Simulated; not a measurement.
Effect of Li interstitial (started 2.32 Å from the nearest host atom), symmetric start on CoSi2

Start from a 24-atom supercell of CoSi2 (space group Fm-3m, No. 225; a = 5.3597 Å; non-magnetic) at its relaxed geometry.

It is then changed as follows: one Li atom is added in an open site, starting 2.32 Å from the nearest host atom, atoms relaxed at fixed cell.

The values are results of PBE/PAW, without spin-orbit coupling, not measurements. Settings: 6×6×6 k-points, 0.05 eV Fermi–Dirac smearing.

The pressure goes from zero to 2.9 GPa and the total moment of the cell comes out as 0.0 μB. The largest displacement of a host atom from its site in the perfect cell is 0.07 Å and the final site of the added atom comes out as 8 Si at 2.39 Å and 6 Co at 2.66 Å.

The magnetic state is the one reached from the starting moments; the real material's order can differ, and small cells can't hold many antiferromagnetic ones. In so small a cell the defect repeats every few ångströms: this is an ordered compound, not a dilute defect. The defect started on the symmetric site and kept its symmetry, so it may sit on a saddle. Seeded moments were not kept for Li interstitial (started 2.32 Å from the nearest host atom) and the base. Spin-polarised in the final run: Li interstitial (started 2.32 Å from the nearest host atom); the other runs are not. The defect cell is spin-polarised and ends with 0.0 μB.
